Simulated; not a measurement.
Band offsets of ZnS less BeTe at a (110) junction, both in the zinc blende type on the lattice of Si, plain interfaces, from a 7/7 superlattice relaxed at PBE. PBE and r2SCAN ran on that geometry; HSE06 ran only on the bulk cells strained to Si, at their PBE geometries and on coarser meshes.

Methods: PBE (plane waves to 420 eV, PAW); r2SCAN (plane waves to 500 eV, PAW); HSE06 (plane waves to 420 eV, PAW). Geometries and values that name no level are of the first. Spin–orbit coupling is left out; with elements this heavy it can move edges by tenths of an eV. Its k-point mesh 6×5×1, Fermi–Dirac width 0.01 eV. HSE06 ran on meshes of its own (5×4×5); its edges and gaps are taken over the mesh and over extra points off it, mostly where PBE has its edges.

```json
[
 {"level": "PBE", "valence offset (eV)": "-1.36", "conduction offset (eV)": "-0.83", "alignment": "type II"},
 {"level": "r2SCAN", "valence offset (eV)": "-1.47", "conduction offset (eV)": "-0.71", "alignment": "type II"},
 {"level": "HSE06 edges, PBE line-up", "valence offset (eV)": "…", "conduction offset (eV)": "…", "alignment": "…"}
]
```

Problem. Complete the blanks.

Solution. 
- HSE06 edges, PBE line-up, valence offset (eV): -1.64
- HSE06 edges, PBE line-up, conduction offset (eV): -0.56
- HSE06 edges, PBE line-up, alignment: type II

Against the last row, PBE's valence offset differs by +0.28 eV and its conduction offset by -0.27 eV (PBE less that row).
